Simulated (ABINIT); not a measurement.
ABINIT 10.0.3, DFT, PBE, plane waves, JTH v2.0 PBE PAW: Sr3AsN (from the phase in space group 221, mp-1013555) (NAsSr3), 5 atoms. Basis and mesh were picked for this test and aren't claimed converged.

```yaml
cell: 5.10, 5.10, 5.10 Å; 90, 90, 90°
task: scf
ecut: 20 Ha
pawecutdg: 40 Ha
nband: 32
k mesh (ngkpt): 4×4×4
shiftk: 0×0×0
nstep: 100
tolvrs: 1e-09
occopt: 7
tsmear: 0.002 Ha
prtwf: 0
prtden: 0
paral_kgb: 1
ranks over k-points and spins (np_spkpt): 2
ranks over bands (npband): 1
ranks over FFT planes (npfft): 1
bands a rank in one block (bandpp): 32
wfoptalg: 114
nline: 4 (default)
kptopt: 1 (default)
k-points after symmetry: 10
bands: 32
symmetry_operations: 48
```

Settings of this run: diemac = 12, iprcel = 0, iscf = 12, dielng = 1.07748; 2 ranks.

```tsv
iteration	deltaE (Ha)	residm	nres2
1	-2.174E+02	3.666E-04	5.350E+01
2	1.455E-01	2.629E-04	6.177E+01
3	-3.464E-02	2.284E-05	4.830E+01
4	3.431E-02	4.819E-04	5.854E+01
5	-7.099E-02	1.324E-05	6.408E+01
6	4.218E-02	7.606E-04	7.028E+01
7	-7.843E-02	1.281E-05	7.565E+01
8	6.029E-02	8.019E-04	7.832E+01
9	-8.006E-02	1.237E-05	8.111E+01
10	7.257E-02	7.893E-04	8.183E+01
11	-7.971E-02	1.227E-05	8.281E+01
12	7.768E-02	7.736E-04	8.286E+01
13	-7.927E-02	1.236E-05	8.307E+01
14	7.908E-02	7.647E-04	8.300E+01
…	…	…	…
51	-7.894E-02	1.244E-05	8.283E+01
52	7.894E-02	7.602E-04	8.283E+01
53	-7.893E-02	1.243E-05	8.283E+01
54	7.893E-02	7.602E-04	8.283E+01
55	-7.894E-02	1.510E-05	8.282E+01
56	7.903E-02	7.584E-04	8.280E+01
57	-7.889E-02	1.703E-05	8.277E+01
58	7.897E-02	7.581E-04	8.277E+01
…	…	…	…
93	-7.894E-02	1.245E-05	8.283E+01
94	7.892E-02	7.602E-04	8.283E+01
95	-7.891E-02	1.257E-05	8.281E+01
96	7.905E-02	7.581E-04	8.278E+01
97	-7.890E-02	1.246E-05	8.278E+01
98	7.884E-02	7.599E-04	8.280E+01
99	-7.893E-02	1.421E-05	8.280E+01
100	7.897E-02	7.585E-04	8.279E+01
```

It was not converged within nstep = 100 iterations.

Q: What should be changed so that self-consistency is reached?

A: One answer among several that fit: iscf = 13 (21 SCF iterations), all else kept. With more settings changed, the fewest of all runs of this system: iscf = 17 (default), diemix = 1, npulayit = 7 (default) (12). Counts are of single runs.
